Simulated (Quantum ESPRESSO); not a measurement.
# Quantum ESPRESSO run on Ba2SrB18 (P4/mmm, 21 atoms in the cell): self-consistent single point

Method of the run: PBEsol, GBRV 1.5 ultrasoft (PBESOL) pseudopotentials (plane waves; Quantum ESPRESSO 7.5).

The input file:

```fortran
&CONTROL
   calculation = 'scf'
   outdir = './tmp'
   pseudo_dir = './'
   verbosity = 'high'
   tprnfor = .true.
   tstress = .true.
/
&SYSTEM
   ibrav = 6
   A = 4.2534900000
   C = 12.7596500000
   nat = 21
   ntyp = 3
   ecutwfc = 40
   ecutrho = 200
   occupations = 'fixed'
   nbnd = 46
/
&ELECTRONS
   conv_thr = 1.0d-10
   mixing_beta = 0.7
/
ATOMIC_SPECIES
Ba   137.3270  ba_pbesol_v1.uspp.F.UPF
Sr    87.6200  sr_pbesol_v1.uspp.F.UPF
B     10.8100  b_pbesol_v1.4.uspp.F.UPF
ATOMIC_POSITIONS {angstrom}
Ba    0.0000000000    0.0000000000    4.2481978710
Ba    0.0000000000    0.0000000000    8.5114521290
Sr    0.0000000000    0.0000000000    0.0000000000
B     0.8681798439    2.1267450000    2.1094253380
B     3.3853101561    2.1267450000   10.6502246620
B     2.1267450000    0.8681798439    2.1094253380
B     2.1267450000    3.3853101561   10.6502246620
B     3.3853101561    2.1267450000    2.1094253380
B     0.8681798439    2.1267450000   10.6502246620
B     2.1267450000    3.3853101561    2.1094253380
B     2.1267450000    0.8681798439   10.6502246620
B     0.8701789842    2.1267450000    6.3798250000
B     3.3833110158    2.1267450000    6.3798250000
B     2.1267450000    0.8701789842    6.3798250000
B     2.1267450000    3.3833110158    6.3798250000
B     2.1267450000    2.1267450000    3.3716099160
B     2.1267450000    2.1267450000    9.3880400840
B     2.1267450000    2.1267450000    7.6384368760
B     2.1267450000    2.1267450000    5.1212131240
B     2.1267450000    2.1267450000   11.9020739235
B     2.1267450000    2.1267450000    0.8575760765
K_POINTS {automatic}
8 8 3  0 0 0
```

Output (repeated stretches shortened):

```
     G-vector sticks info
     --------------------
     sticks:   dense  smooth     PW     G-vecs:    dense   smooth      PW
     Sum        1033     829    241                74373    53317    8621

     bravais-lattice index     =            6
     lattice parameter (alat)  =       8.0379  a.u.
     unit-cell volume          =    1557.8520 (a.u.)^3
     number of atoms/cell      =           21
     number of atomic types    =            3
     number of electrons       =        84.00
     number of Kohn-Sham states=           46
     kinetic-energy cutoff     =      40.0000  Ry
     charge density cutoff     =     200.0000  Ry
     scf convergence threshold =      1.0E-10
     mixing beta               =       0.7000
     number of iterations used =            8  plain     mixing
     Exchange-correlation= SLA  PW   PSX  PSC
                           (   1   4  10   8   0   0   0)

     crystal axes: (cart. coord. in units of alat)
               a(1) = (   1.000000   0.000000   0.000000 )
               a(2) = (   0.000000   1.000000   0.000000 )
               a(3) = (   0.000000   0.000000   2.999807 )

     reciprocal axes: (cart. coord. in units 2 pi/alat)
               b(1) = (  1.000000  0.000000  0.000000 )
               b(2) = (  0.000000  1.000000  0.000000 )
               b(3) = (  0.000000  0.000000  0.333355 )

     ./ba_pbesol_v1.uspp.F.UPF
     Pseudo is Ultrasoft + core correction, Zval = 10.0
     Using radial grid of  907 points,  7 beta functions with:
     Q(r) pseudized with  6 coefficients,  rinner =    1.700   1.700   1.700
                                                       1.700   1.700   1.700
                                                       1.700

     ./sr_pbesol_v1.uspp.F.UPF
     Pseudo is Ultrasoft + core correction, Zval = 10.0
     Using radial grid of  883 points,  6 beta functions with:
   [... lines left out ...]
        14        B      tau(  14) = (  0.5000000  0.2045800  0.5000000  )
        15        B      tau(  15) = (  0.5000000  0.7954200  0.5000000  )
        16        B      tau(  16) = (  0.5000000  0.5000000  0.2642400  )
        17        B      tau(  17) = (  0.5000000  0.5000000  0.7357600  )
        18        B      tau(  18) = (  0.5000000  0.5000000  0.5986400  )
        19        B      tau(  19) = (  0.5000000  0.5000000  0.4013600  )
        20        B      tau(  20) = (  0.5000000  0.5000000  0.9327900  )
        21        B      tau(  21) = (  0.5000000  0.5000000  0.0672100  )

     number of k points=    30
                       cart. coord. in units 2pi/alat
        k(    1) = (   0.0000000   0.0000000   0.0000000), wk =   0.0104167
        k(    2) = (   0.0000000   0.0000000   0.1111183), wk =   0.0208333
        k(    3) = (   0.0000000   0.1250000   0.0000000), wk =   0.0416667
   [... 27 lines left out ...]

     Dense  grid:    74373 G-vectors     FFT dimensions: (  40,  40, 120)

     Smooth grid:    53317 G-vectors     FFT dimensions: (  36,  36, 100)

     Initial potential from superposition of free atoms

     starting charge      83.9365, renormalised to      84.0000

     negative rho (up, down):  2.502E-01 0.000E+00
     Self-consistent Calculation

     iteration #  1     ecut=    40.00 Ry     beta= 0.70
     Davidson diagonalization with overlap

---- Real-time Memory Report at c_bands before calling an iterative solver
           477 MiB given to the printing process from OS
           236 MiB allocation reported by mallinfo(arena+hblkhd)
------------------
     ethr =  1.00E-02,  avg # of iterations =  2.0

     negative rho (up, down):  2.412E-01 0.000E+00

     total energy              =    -324.69866660 Ry
     estimated scf accuracy    <       2.33396035 Ry

     iteration #  2     ecut=    40.00 Ry     beta= 0.70
     Davidson diagonalization with overlap

---- Real-time Memory Report at c_bands before calling an iterative solver
           665 MiB given to the printing process from OS
           282 MiB allocation reported by mallinfo(arena+hblkhd)
------------------
     ethr =  2.78E-03,  avg # of iterations =  3.0

     negative rho (up, down):  2.392E-01 0.000E+00

     total energy              =    -325.28788524 Ry
   [... lines left out ...]
     estimated scf accuracy    <       0.55269660 Ry

   [... 8 blocks of this kind left out ...]

     iteration # 12     ecut=    40.00 Ry     beta= 0.70
     Davidson diagonalization with overlap

---- Real-time Memory Report at c_bands before calling an iterative solver
           691 MiB given to the printing process from OS
           296 MiB allocation reported by mallinfo(arena+hblkhd)
------------------
     ethr =  4.94E-11,  avg # of iterations =  3.4

     negative rho (up, down):  2.359E-01 0.000E+00

     total energy              =    -325.49943899 Ry
     estimated scf accuracy    <          2.7E-09 Ry

     iteration # 13     ecut=    40.00 Ry     beta= 0.70
     Davidson diagonalization with overlap

---- Real-time Memory Report at c_bands before calling an iterative solver
           691 MiB given to the printing process from OS
           296 MiB allocation reported by mallinfo(arena+hblkhd)
------------------
     ethr =  3.23E-12,  avg # of iterations =  3.3

     negative rho (up, down):  2.359E-01 0.000E+00
     End of self-consistent calculation

          k = 0.0000 0.0000 0.0000 (  6685 PWs)   bands (ev):

   -25.4824 -17.3843 -17.3652  -7.6746  -7.5223  -7.5223  -4.9840  -4.7090
    -4.5769  -2.7196  -2.7196  -2.6738  -2.6364  -2.6364  -2.5427   0.6644
     0.7680   2.9264   2.9948   2.9948   3.1079   3.1626   3.1626   3.2249
     3.2249   3.7863   3.9802   3.9825   4.0763   4.2826   4.2832   6.7373
     6.7776   7.4408   7.4408   7.6128   7.6128   8.7373   8.7417   8.7417
     8.9670   9.0049   9.2540   9.4093  11.6816  11.6819

     occupation numbers
     1.0000   1.0000   1.0000   1.0000   1.0000   1.0000   1.0000   1.0000
     1.0000   1.0000   1.0000   1.0000   1.0000   1.0000   1.0000   1.0000
     1.0000   1.0000   1.0000   1.0000   1.0000   1.0000   1.0000   1.0000
     1.0000   1.0000   1.0000   1.0000   1.0000   1.0000   1.0000   1.0000
     1.0000   1.0000   1.0000   1.0000   1.0000   1.0000   1.0000   1.0000
     1.0000   1.0000   0.0000   0.0000   0.0000   0.0000

          k = 0.0000 0.0000 0.1111 (  6644 PWs)   bands (ev):

   -25.4824 -17.3843 -17.3652  -7.6748  -7.5223  -7.5223  -4.9468  -4.7914
    -4.5304  -2.7199  -2.7199  -2.7072  -2.6361  -2.6361  -2.5039   0.3392
     1.3723   2.1980   3.0208   3.0208   3.1049   3.1049   3.2561   3.2561
     3.3603   3.6573   4.0216   4.1212   4.1390   4.3885   4.6406   5.7241
     7.3017   7.3017   7.4359   7.9462   7.9462   8.4651   8.4651   8.7708
     8.8707   8.9222   9.0689  10.0638  10.9916  12.0492

     occupation numbers
     1.0000   1.0000   1.0000   1.0000   1.0000   1.0000   1.0000   1.0000
     1.0000   1.0000   1.0000   1.0000   1.0000   1.0000   1.0000   1.0000
     1.0000   1.0000   1.0000   1.0000   1.0000   1.0000   1.0000   1.0000
     1.0000   1.0000   1.0000   1.0000   1.0000   1.0000   1.0000   1.0000
     1.0000   1.0000   1.0000   1.0000   1.0000   1.0000   1.0000   1.0000
     1.0000   1.0000   0.0000   0.0000   0.0000   0.0000

   [... 28 blocks of this kind left out ...]

     highest occupied, lowest unoccupied level (ev):     9.0234    9.0689

!    total energy              =    -325.49943899 Ry
   [... lines left out ...]
     atom   10 type  3   force =     0.00000000   -0.00242480   -0.00223926
     atom   11 type  3   force =     0.00000000    0.00242480    0.00223926
     atom   12 type  3   force =     0.00218400    0.00000000    0.00000000
     atom   13 type  3   force =    -0.00218400    0.00000000    0.00000000
     atom   14 type  3   force =     0.00000000    0.00218400   -0.00000000
     atom   15 type  3   force =    -0.00000000   -0.00218400   -0.00000000
     atom   16 type  3   force =     0.00000000    0.00000000   -0.00450607
     atom   17 type  3   force =     0.00000000    0.00000000    0.00450607
     atom   18 type  3   force =     0.00000000    0.00000000   -0.00144350
     atom   19 type  3   force =     0.00000000    0.00000000    0.00144350
     atom   20 type  3   force =     0.00000000    0.00000000   -0.00209913
     atom   21 type  3   force =     0.00000000    0.00000000    0.00209913

     Total force =     0.012934     Total SCF correction =     0.000011

     negative rho (up, down):  2.359E-01 0.000E+00
          total   stress  (Ry/bohr**3)                   (kbar)     P=      -31.46
  -0.00021446   0.00000000   0.00000000          -31.55        0.00        0.00
   0.00000000  -0.00021446   0.00000000            0.00      -31.55        0.00
   0.00000000   0.00000000  -0.00021266            0.00        0.00      -31.28

   JOB DONE.
```

The run converged in 13 iterations. Fixed occupations presuppose an insulator, and the 0.05 eV between the highest occupied and lowest unoccupied levels holds only for the k-points sampled. The mesh leaves out the zone boundary along c, so this run doesn't settle whether the crystal has a gap or is a semimetal at this level.

The starting cell comes from a database of computed structures (which also holds hypothetical and non-ambient phases and stackings), without a prior relaxation at this level. With a pressure of about -3 GPa the cell is away from its equilibrium volume at this level.

Cost on one core of a shared machine: roughly 5 min.
